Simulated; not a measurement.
## TaN, element substitutions

Consider TaN in the rock salt structure (space group Fm-3m, No. 225).

```
CELL_PARAMETERS angstrom
      0.00000     2.20852     2.20852
      2.20852     0.00000     2.20852
      2.20852     2.20852     0.00000
ATOMIC_POSITIONS crystal
  N  0.00000 0.00000 0.00000
  Ta 0.50000 0.50000 0.50000
```

Each row replaces one element on all its sites; cell and atoms are relaxed.

Computed with DFT with PBE, PAW potentials and a 420 eV plane-wave cutoff, no spin-orbit coupling.

| variant | shortest interatomic distance | density |
|---|---|---|
| base | 2.209 Å | 15.03 g/cm³ |
| Ta → V | 2.058 Å | 6.18 g/cm³ |
| Ta → Nb | 2.211 Å | 8.22 g/cm³ |
| Ta → W | 2.176 Å | 15.94 g/cm³ |

Swap products start from the parent's structure and symmetry; they can be hypothetical, and stability was not tested. Starting moments died away in a run here; a magnetic solution may still exist. TaN, NbN and WN were run without spin polarisation; of these, only WN has an odd electron count.
